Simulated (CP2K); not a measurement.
Worked example: self-consistent single point of ScRu₃ (P1, 4 atoms in the cell) in CP2K.

Method of the run: LDA (Pade form), GPW, DZVP-MOLOPT-SR-GTH basis, GTH-PADE potentials (GTH_POTENTIALS) in CP2K.

```
ScRu3
1.0
    3.93844     0.00000     0.00000
    0.00000     3.93844     0.00000
    0.00000     0.00000     3.93844
Sc Ru
1 3
Direct
  0.99987   0.00404   0.00421
  0.99939   0.49985   0.49146
  0.49985   0.00286   0.50013
  0.50088   0.49325   0.00420
```

Reference input (self-consistent single point, DFT LDA (Pade form), GPW, DZVP-MOLOPT-SR-GTH basis, GTH-PADE potentials (GTH_POTENTIALS)): CUTOFF = 600 Ry; REL_CUTOFF = 50 Ry; SMEAR/METHOD = FERMI_DIRAC; ELECTRONIC_TEMPERATURE = 1160.45 K; KPOINTS/SCHEME = MONKHORST-PACK 5 5 5; XC_FUNCTIONAL = PADE; Sc/BASIS_SET = DZVP-MOLOPT-SR-GTH; Sc/POTENTIAL = GTH-PADE-q11; Ru/BASIS_SET = DZVP-MOLOPT-SR-GTH; Ru/POTENTIAL = GTH-PADE-q16; METHOD = GPW; EPS_DEFAULT = 1e-10. This run's input differs from it in these lines:

```diff
@@ -22,3 +22,3 @@
       SCF_GUESS ATOMIC
-      EPS_SCF 1E-6
+      EPS_SCF 0.1
       MAX_SCF 100
```

Log, with long lists cut:

```
 SCF WAVEFUNCTION OPTIMIZATION

  Step     Update method      Time    Convergence         Total energy    Change
     1 NoMix/Diag. 0.20E+00      -     7.84150372      -332.2180659905 -3.32E+02
     2 Broy./Diag. 0.20E+00      -     0.46386364      -336.3518319790 -4.13E+00
     3 Broy./Diag. 0.20E+00      -     0.12314203      -332.1974779529  4.15E+00
     4 Broy./Diag. 0.20E+00      -     0.27764578      -331.3188800619  8.79E-01
     5 Broy./Diag. 0.20E+00      -     0.02394881      -330.5079498592  8.11E-01
  *** SCF run converged in     5 steps ***

  Overlap energy of the core charge distribution:               0.00000000000000
  Self energy of the core charge distribution:               -592.49278192506904
  Core Hamiltonian energy:                                    141.09892804696611
  Hartree energy:                                             157.01404492342334
  Exchange-correlation energy:                                -36.12098289692303
  Electronic entropic energy:                                  -0.00714747961720
  Fermi energy:                                                 0.53726211978527

  Total energy:                                              -330.50794985924921
  Total energy (extrapolated to T->0):                       -330.50437611944062

                     Mulliken Population Analysis

   [... lines left out ...]

 STRESS| Analytical stress tensor [bar]
 STRESS|                        x                   y                   z
 STRESS|      x       -2.49688230148E+05  -4.55473721350E+01   9.18380756098E+01
 STRESS|      y       -4.55473721350E+01  -2.47849363294E+05  -1.82453464259E+02
 STRESS|      z        9.18380756098E+01  -1.82453464259E+02  -2.49228500965E+05
 STRESS| 1/3 Trace                                            -2.48922031469E+05
```

The run met its loose threshold of 0.1 in 5 iterations, with the energy in the SCF loop still far from settled: the log's -330.508 hartree is not the final energy. CP2K's final energy, printed after the loop, is -330.8640 hartree, against -330.8643 in the reference run. By these final values the free energy rises by 1.7 meV/atom, the pressure goes from -25.81 to -24.89 GPa and the largest force moves little (0.409 to 0.413 eV/Å).

The starting cell comes from a database of computed structures (which also holds hypothetical and non-ambient phases and stackings), without a prior relaxation at this level. Its atoms were displaced at random from the sites of space group no. 221. Spin polarisation is off. Values carry the incompleteness of an atom-centred basis. With a pressure of about -25 GPa the cell is away from its equilibrium volume at this level.
